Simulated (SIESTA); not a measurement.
```
CELL_PARAMETERS angstrom
      6.77217     0.00000     0.00000
      0.00000     3.91310     0.00000
     -0.01398     0.00000     6.84798
ATOMIC_POSITIONS crystal
  Zr 0.50001 0.50000 0.00730
  Ti 0.00000 0.00000 0.00000
  Te 0.84443 0.50000 0.24704
  Te 0.15557 0.50000 0.75296
  Te 0.32374 0.00000 0.25562
  Te 0.67626 0.00000 0.74438
```

Method of the run: GGA PBEsol, numerical atomic orbitals DZP, PseudoDojo PBEsol standard norm-conserving potentials (rewritten from UPF to PSML) (SIESTA). The only convergence test of the SCF loop is a free-energy change below 1.0E-12 eV; the tests on the density matrix and the Hamiltonian are switched off.

The set-up and first iterations of a SIESTA log for ZrTiTe4 (Pm, 6 atoms in the cell):

```
reinit: Reading from file input.fdf

reinit: System Name: ZrTiTe4
reinit: System Label: ZrTiTe4

coor:   Atomic-coordinates input format  =     Fractional

siesta: Atomic coordinates (Bohr) and species
siesta:      6.39877   3.69735   0.09448  1        1
siesta:      0.00000   0.00000   0.00000  2        2
siesta:     10.80011   3.69735   3.19690  3        3
siesta:      1.97102   3.69735   9.74391  3        4
siesta:      4.13632   0.00000   3.30793  3        5
siesta:      8.63480   0.00000   9.63288  3        6

siesta: System type = bulk

initatomlists: Number of atoms, orbitals, and projectors:      6   110   168

siesta: ******************** Simulation parameters ****************************
redata: Spin configuration                          = none
redata: Time-Reversal Symmetry                      = T
redata: Number of Atomic Species                    =        3
redata: Mesh Cutoff                                 =   400.0000 Ry
   [... lines left out ...]
diag: Parallel block-size                           = 64
diag: Parallel distribution                         =     1 x     1
diag: Used triangular part                          = Lower
diag: Absolute tolerance                            =  0.100E-15
diag: Orthogonalization factor                      =  0.100E-05
diag: Memory factor                                 =  1.0000

superc: Internal auxiliary supercell:     5 x     5 x     3  =      75
superc: Number of atoms, orbitals, and projectors:    450   8250  12600

                        Single-point calculation

superc: Internal auxiliary supercell:     5 x     5 x     3  =      75
superc: Number of atoms, orbitals, and projectors:    450   8250  12600

outcell: Unit cell vectors (Ang):
        6.772172    0.000000    0.000000
        0.000000    3.913105    0.000000
       -0.013984    0.000000    6.847980

outcell: Cell vector modules (Ang)   :    6.772172    3.913105    6.847994
outcell: Cell angles (23,13,12) (deg):     90.0000     90.1170     90.0000
outcell: Cell volume (Ang**3)        :    181.4730
new_DM -- step:     1
Initializing Density Matrix...

Attempting to read DM from file... Failed...
DM filled with atomic data:

InitMesh: MESH = 90 x 48 x 90 = 388800
InitMesh: Mesh cutoff (required, used) =   400.000   415.855 Ry

stepf: Methfessel-Paxton step function
       Using Hermite-Gauss polynomials of order  0
        iscf     Eharris(eV)        E_KS(eV)     FreeEng(eV)     dDmax    Ef(eV) dHmax(eV)
   scf:    1   -14360.026681   -14368.743956   -14368.756448  1.716228 -3.386736 15.404572
   scf:    2   -14300.901368   -14355.474281   -14355.492507  0.541677 -4.637221 24.742229
   scf:    3   -14362.332861   -14373.427599   -14373.437918  0.479410 -3.872521  7.978187
   scf:    4   -14375.502833   -14374.821886   -14374.833661  0.075878 -3.931958  3.531872
   scf:    5   -14372.618920   -14374.511012   -14374.529520  0.113756 -4.298800  4.838942
```

**Question.** How does the run end?

**Answer.** The run ended unconverged after 150 iterations. The free energy is steady to all printed digits at the end, but the run never met its extremely tight test of 1.0E-12 eV, so it stopped without a final result. The log goes on:

```
   [... 141 lines left out ...]
   scf:  147   -14375.172066   -14375.172066   -14375.187365  0.000003 -4.162124  0.000096
   scf:  148   -14375.172067   -14375.172066   -14375.187365  0.000005 -4.162118  0.000191
   scf:  149   -14375.172065   -14375.172066   -14375.187365  0.000011 -4.162132  0.000452
   scf:  150   -14375.172068   -14375.172067   -14375.187365  0.000026 -4.162097  0.001093
SCF_NOT_CONV: SCF did not converge in maximum number of steps (required).
SCF_NOT_CONV: SCF did not converge in maximum number of steps (required).
Geom step, scf iteration, dDmax, dHmax:    0   150      0.000026     0.000080
Geom step, scf iteration, dDmax, dHmax:    0   150      0.000026     0.000080

ABNORMAL_TERMINATION
ABNORMAL_TERMINATION
Stopping Program from Node:    0
Stopping Program from Node:    0
```

The starting cell comes from a database of computed structures (which also holds hypothetical and non-ambient phases and stackings), without a prior relaxation at this level. Its lattice was rescaled by up to half a per cent. One atom was moved a little off its site on purpose. Values carry the incompleteness of an atom-centred basis.

The run was DFT, GGA PBEsol, numerical atomic orbitals DZP, PseudoDojo PBEsol standard norm-conserving potentials (rewritten from UPF to PSML). Main settings of its input:

```
setting                                     value
---------------------  --------------------------
XC.functional                                 GGA
XC.authors                                 PBEsol
potentials             PseudoDojo PBEsol standard
PAO.BasisSize                                 DZP
PAO.EnergyShift                           0.01 Ry
MeshCutoff                                 400 Ry
kgrid.MonkhorstPack                         3 4 3
OccupationFunction                             MP
OccupationMPOrder                               0
ElectronicTemperature                     100 meV
MaxSCFIterations                              150
SCF.FreeE.Tolerance                    1.0E-12 eV
SCF.Mixer.Method                          Broyden
```
